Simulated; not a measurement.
Here is the system:

```
WO3
1.0
    3.80013     0.00000     0.00000
    0.00000     3.80013     0.00000
    0.00000     0.00000     3.78773
W O
1 3
Direct
  0.00000   0.00000   0.00000
  0.00000   0.00000   0.50000
  0.50000   0.00000   0.00000
  0.00000   0.50000   0.00000
```

These are PBEsol with spin-orbit coupling, rigid bands (plane waves, PAW) values and carry that method's errors. Condition of this run: uniaxial stress zz = 2 GPa (compression positive) (the target of the relaxation). How the cell was made: cell and atoms relaxed with PBEsol, then loaded as said.

### Question
Predict the hole conductivity mass (n e² τ/σ) at 300 K, by direction if it differs.

### Answer
1.82 (x), 1.82 (y), 2.4 (z) mₑ.

### Question
Predict the electron conductivity mass (n e² τ/σ) at 300 K, by direction if it differs.

### Answer
0.27 (x), 0.27 (y), 0.26 (z) mₑ.

### Question
And the band gap?

### Answer
0.39 eV at this level; semilocal functionals usually fall short of the measured gap.

Rigid bands, one relaxation time for all states, no polarons.

WO3 under load (space group P4/mmm) is not the form stable at room temperature and pressure; it is a metastable, high-pressure, high- or low-temperature or hypothetical form.
